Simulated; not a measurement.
Take ZnGeO₃ (space group R-3, No. 148; a = 4.982 Å, c = 13.830 Å (hexagonal axes); a cell from a computed database, its experimental status unchecked; ilmenite type, bonded in three dimensions) as the base.

Computed with PBEsol, without spin-orbit coupling.

For the base:

```
Item                    Result
-------------------  ---------
Pressure             -0.01 GPa
Smallest direct gap    2.53 eV
```

The change: every lattice vector is shortened by 0.58 %, atoms relaxed at fixed cell.

### Question
What happens to the pressure?

### Answer
The pressure (mean of the normal stresses, compression positive) rises by 3.45 GPa, from -0.01 GPa to 3.44 GPa.

### Question
How does this affect the energy relative to the base?

### Answer
The energy grows by 1.8 meV/atom.

### Question
Estimate the effect on the smallest direct gap.

### Answer
The smallest direct gap grows by 0.14 eV, from 2.53 eV to 2.67 eV.

The base cell is relaxed; the shortened cell carries an imposed strain. Stability against distortions was not tested. No dispersion term is included in the PBEsol runs.
